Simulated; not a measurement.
The reference is BeTe in the zinc blende structure (space group F-43m, No. 216).

```yaml
crystal:
  lattice:
    - [0.00000, 2.83183, 2.83183]
    - [2.83183, 0.00000, 2.83183]
    - [2.83183, 2.83183, 0.00000]
  atoms:
    - { symbol: Te, position: [0.75000, 0.75000, 0.75000] }
    - { symbol: Be, position: [0.00000, 0.00000, 0.00000] }
```

Cartesian axes are those of the cell as printed.

Level of theory: PBE, no spin-orbit coupling.

Strains are applied to the cell and any free atomic positions relax; under biaxial strain the out-of-plane vector relaxes too.

One change was made to it. Results:

| quantity | base | after |
|---|---|---|
| band gap | 2.03 eV | 1.99 eV |
| electron mass | 1.9 mₑ along k, 0.26 mₑ across (at X) | 2.0 mₑ along k, 0.26 mₑ across (at X) |
| smallest direct gap | 3.64 eV | 3.62 eV |
| pressure (mean of the normal stresses, compression positive) | 0.00 GPa | 0.26 GPa |

Problem. What was done to the base?
A) uniaxial strain ε_zz = +5.20 %
B) biaxial strain −0.36 %, plane normal [001], relaxed out of plane
C) biaxial strain −2.63 %, plane normal [001], relaxed out of plane

Solution. B, biaxial strain −0.36 %, plane normal [001], relaxed out of plane. For comparison, the band gap in the other runs: biaxial strain −2.63 %, plane normal [001], relaxed out of plane gives 1.75 eV; uniaxial strain ε_zz = +5.20 % gives 1.95 eV.

With Te present, leaving out spin-orbit coupling can change the band edges. Effective masses come from finite differences of ±0.01 Å⁻¹. Along k means along the line from Γ to the band edge. Stability against distortions was not tested.
